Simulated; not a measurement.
Take NiSb in the NiAs type structure (space group P6_3/mmc, No. 194; a = 3.9210 Å, c = 5.0635 Å; not spin-polarised; relaxed with 0.1 eV smearing) as the base. Axes: x lies along a and z along c of the hexagonal cell.

All numbers come from DFT with PBEsol, PAW potentials and a 420 eV plane-wave cutoff, no SOC.

It is then changed as follows: compressive biaxial strain of 4.25 % in the plane normal to [001], as in epitaxy on a mismatched substrate; the out-of-plane cell vector and the atoms relax.

What does the calculation give for the in-plane stress and ratio −ε⊥/ε∥ after the change?

The mean in-plane stress (compression positive) comes out as +10.4 GPa; the ratio −ε⊥/ε∥ amounts to 1.05.

No phonon test of stability was made. Seeded moments were not kept for the base. All final runs are without spin polarisation.
